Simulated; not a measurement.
PbTiO3, pressure series

The reference is PbTiO$_{3}$ in the cubic perovskite structure (space group Pm-3m, No. 221; a = 3.9665 Å).

Cell and atoms are relaxed at each pressure.

All numbers come from PBE, scalar-relativistic without spin-orbit coupling, earlier PAW set.

Candidates:
(a) pressure −2 GPa
(b) pressure 3 GPa
(c) pressure 30 GPa

For the base:

Band gap: 1.66 eV

### Question
Order them by band gap, highest first.

### Answer
(a) pressure −2 GPa (1.67 eV), (b) pressure 3 GPa (1.64 eV), (c) pressure 30 GPa (1.45 eV)

Spin-orbit coupling, missing from the scalar runs, can matter with Pb. Load acts through the strain it causes; cell and atoms are relaxed under it. Stability against distortions was not tested. No other phases were tried under pressure. The final runs are not spin-polarised. Many cubic perovskites are stable only at high temperature; tilts and polar distortions were not tested. This is not the structure that PbTiO3 has at room temperature and ambient pressure.
